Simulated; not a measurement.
The starting structures come from a database of crystals and need not be the phases stable at ambient conditions.

## Evanescent states of BaTa₂Bi₂O₉ (I4/mmm, not sure to be the ambient phase, 14 atoms a cell, 13.8 Å³ an atom, -2 GPa at this level) along the normal of (110)

The numbers are results of r2SCAN (plane waves, PAW), not measurements.

No gap correction and no spin-orbit coupling.

Energies count from the valence-band top; κ is the least over a 6×4 mesh across the current.

```
E (eV)  κ (1/Å)  where
------  -------  -----
0.07      0.101  off Γ
0.20      0.168  off Γ
0.33      0.210  off Γ
0.46      0.240  off Γ
0.58      0.250      Γ
0.71        ___      Γ
0.84        ___      Γ
0.97        ___      Γ
1.10        ___      Γ
1.24        ___      Γ
1.36        ___      Γ
1.50        ___      Γ
1.62        ___      Γ
1.75        ___      Γ
1.89      0.210      Γ
2.02      0.195      Γ
2.15      0.177      Γ
2.27      0.154      Γ
2.40      0.124      Γ
2.54      0.079      Γ
```

**Question.** Fill in the missing entries.

**Answer.** 
- 0.71, κ (1/Å): 0.255
- 0.84, κ (1/Å): 0.257
- 0.97, κ (1/Å): 0.258
- 1.10, κ (1/Å): 0.256
- 1.24, κ (1/Å): 0.253
- 1.36, κ (1/Å): 0.248
- 1.50, κ (1/Å): 0.241
- 1.62, κ (1/Å): 0.233
- 1.75, κ (1/Å): 0.223
